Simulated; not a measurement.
## Li2O: response to strain

Base system: Li2O in the anti-fluorite structure (space group Fm-3m, No. 225).

```
Li2O
1.0
    0.00000     2.31307     2.31307
    2.31307     0.00000     2.31307
    2.31307     2.31307     0.00000
O Li
1 2
Direct
  0.00000   0.00000   0.00000
  0.25000   0.25000   0.25000
  0.75000   0.75000   0.75000
```

Cartesian axes are those of the cell as printed.

Strains are applied to the cell and any free atomic positions relax; under biaxial strain the out-of-plane vector relaxes too.

Method: PBE, PAW, 420 eV (without spin-orbit coupling).

| case | smallest direct gap | gap character | band gap | electron mass | space group |
|---|---|---|---|---|---|
| base | 5.23 eV | indirect, Γ → X | 4.98 eV | 0.85 mₑ along k, 0.44 mₑ across (at X) | Fm-3m (No. 225) |
| biaxial strain −1.02 %, plane normal [001], relaxed out of plane | 5.36 eV | indirect, Γ → X | 4.99 eV | 0.83 mₑ along k, 0.44 mₑ across (at X) | I4/mmm (No. 139) |
| biaxial strain +1.98 %, plane normal [001], relaxed out of plane | 4.93 eV | indirect, Γ → M | 4.83 eV | 0.85 mₑ along k, 0.45 mₑ across (at M) | I4/mmm (No. 139) |
| biaxial strain +0.83 %, plane normal [110], relaxed out of plane | [?] | indirect, Γ → T | 4.93 eV | 0.86 mₑ along k, 0.44 mₑ across (at T) | Immm (No. 71) |
| isotropic strain −1.39 % | 5.55 eV | indirect, Γ → X | [?] | [?] | Fm-3m (No. 225) |
| uniaxial strain ε_xx = +0.46 % | 5.20 eV | indirect, Γ → X | 4.97 eV | 0.85 mₑ along k, 0.44 mₑ across (at X) | I4/mmm (No. 139) |
| uniaxial strain ε_yy = −2.20 % | 5.35 eV | indirect, Γ → M | 4.94 eV | 0.80 mₑ along k, 0.44 mₑ across (at M) | I4/mmm (No. 139) |
| uniaxial strain ε_zz = +0.74 % | 5.17 eV | indirect, Γ → X | 4.95 eV | 0.85 mₑ along k, 0.44 mₑ across (at X) | I4/mmm (No. 139) |
| tensor shear ε_xz = −0.65 % | 5.22 eV | indirect, Γ → X | 4.97 eV | 0.85 mₑ along k, 0.44 mₑ across (at X) | Immm (No. 71) |
| tensor shear ε_yz = −2.16 % | 5.16 eV | indirect, Γ → X | 4.92 eV | 0.86 mₑ along k, 0.44 mₑ across (at X) | Immm (No. 71) |

Q: Complete the table.

A: 
- biaxial strain +0.83 %, plane normal [110], relaxed out of plane, smallest direct gap: 5.12 eV
- isotropic strain −1.39 %, band gap: 5.06 eV
- isotropic strain −1.39 %, electron mass: 0.82 mₑ along k, 0.43 mₑ across (at X)

A biaxial case was relaxed in a doubled cell and then solved in the primitive one. Effective masses come from finite differences of ±0.01 Å⁻¹. Along k means along the line from Γ to the band edge. No phonon test of stability was made. Labels are those of the standard path for the cell's own space group.
